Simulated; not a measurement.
We consider Ta₅Si₃ (I4/mcm, No. 140), described by PBE-D4 (plane waves, PAW).

Numerical settings: plane-wave cutoff 500 eV, scalar-relativistic PAW data made under PBE.

Computed at the level's own relaxed cell.

Q: Estimate the volume per atom, equilibrium lattice constant a and lattice parameter c that the calculation returns.

A: 
- volume per atom: 15.77 Å³/atom
- equilibrium lattice constant a: 6.521 Å
- lattice parameter c: 11.864 Å

Spin–orbit coupling is not included.
